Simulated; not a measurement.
Starting structure for F on the 1x1 (10-10) surface of wurtzite ZnO (cut with top plane O + Zn), one in a 2x1 cell, started at the site 'bridge Zn-Zn (span 3.3 Å)'.

Host crystal: wurtzite ZnO, with a band gap (PBE, scalar-relativistic without spin-orbit coupling).

```
CELL_PARAMETERS angstrom
      6.55898     0.00000     0.00000
      0.00000     5.29379     0.00000
      0.00000     0.00000    28.50000
ATOMIC_POSITIONS crystal
  O  0.25000 0.37743 0.33452
  O  0.75000 0.37743 0.33452
  Zn 0.25000 0.03125 0.34633
  Zn 0.75000 0.03125 0.34633
  O  0.00000 0.87215 0.36753
  O  0.50000 0.87215 0.36753
  Zn 0.00000 0.49479 0.36289
  Zn 0.50000 0.49479 0.36289
  O  0.00000 0.37176 0.43285
  O  0.50000 0.37176 0.43285
  Zn 0.00000 0.99599 0.43628
  Zn 0.50000 0.99599 0.43628
  O  0.25000 0.87015 0.46746
  O  0.75000 0.87015 0.46746
  Zn 0.25000 0.49048 0.46515
  Zn 0.75000 0.49048 0.46515
  O  0.25000 0.37015 0.53254
  O  0.75000 0.37015 0.53254
  Zn 0.25000 0.99048 0.53485
  Zn 0.75000 0.99048 0.53485
  O  0.00000 0.87176 0.56715
  O  0.50000 0.87176 0.56715
  Zn 0.00000 0.49599 0.56372
  Zn 0.50000 0.49599 0.56372
  O  0.00000 0.37215 0.63247
  O  0.50000 0.37215 0.63247
  Zn 0.00000 0.99479 0.63711
  Zn 0.50000 0.99479 0.63711
  O  0.25000 0.87743 0.66548
  O  0.75000 0.87743 0.66548
  Zn 0.25000 0.53125 0.65367
  Zn 0.75000 0.53125 0.65367
  F  0.00000 0.53125 0.68303
```

All values below come from PBE (plane waves to 420 eV, PAW).

Slab: 33 atoms, 9.4 Å thick at the start under the adsorbate (thin: gaps and levels are the slab's own); k 3x4x1, smearing 0.01 eV, dipole-corrected; 16 atoms held, the rest relaxed; start symmetry kept, larger cells not searched; spin-polarised, no spin-orbit, no U, no dispersion correction. Held atoms (counted from 1): 1, 2, 3, 4, 5, 6, 7, 8, 9, 10, 11, 12, 13, 14, 15, 16.

Problem. Which atoms move most when this structure relaxes, how far, and what energy is gained?

Solution. the energy falls by 3.52 eV. The run ends with a moment of 0.5 μB a cell, a value that depends on the mesh. At the end it is bonded to 2 Zn. In PBE it is, or lies within 0.03 eV of, the lowest of the starts that converged. Moves over a fifth of the largest (Å, atoms counted from 1):

```csv
atom,Δx,Δy,Δz
F33,0.00,-0.45,0.84
Zn31,-0.16,-0.20,0.33
Zn32,0.16,-0.20,0.33
O25,0.00,-0.11,-0.23
O29,-0.01,-0.13,-0.19
O30,0.01,-0.13,-0.19
Zn24,0.00,-0.02,0.20
O26,0.00,-0.02,0.20
```

Path of the relaxation:

```json
[
 {"step": "1", "E − E_final (eV)": "3.515"},
 {"step": "2", "E − E_final (eV)": "1.880"},
 {"step": "3", "E − E_final (eV)": "0.917"},
 {"step": "4", "E − E_final (eV)": "0.351"},
 {"step": "5", "E − E_final (eV)": "0.069"},
 {"step": "6", "E − E_final (eV)": "0.005"},
 {"step": "8", "E − E_final (eV)": "0.000"}
]
```
